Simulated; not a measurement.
Data:

```
YN
1.0
    3.52099     0.00000     0.00000
    0.00000     3.52099     0.00000
    1.76049    -1.76049     2.43426
Y N
1 1
Direct
  0.00000   0.00000   0.00000
  0.50000   0.50000   0.00000
```

No spin polarisation.

The values are results of PBE, spin-orbit coupling left out, not measurements. k-mesh 12×12×12 (Γ-centred); smearing 0.05 eV (Fermi–Dirac).

Q: Predict the smallest direct gap.

A: 0.61 eV.

Q: What is the computed pressure (mean of the normal stresses, compression positive)?

A: -32.0 kbar.

Q: What electron mass does the calculation give?

A: 1.3 mₑ along k, 0.12 mₑ across (at X).

Q: What is the computed valence-band top at Γ (three highest levels, from the VBM)?

A: 0.00, -0.09, -0.09 eV.

The cells carry an imposed strain or load. Masses are band curvatures over ±0.01 Å⁻¹ around the edge. Along k means along the line from Γ to the band edge. Stability against distortions was not tested. The cell was made from YN in the rock salt structure (space group Fm-3m, No. 225) by this change: biaxial strain +1.50 %, plane normal [001], relaxed out of plane. The zero or small gap of YN can change with the level of theory.
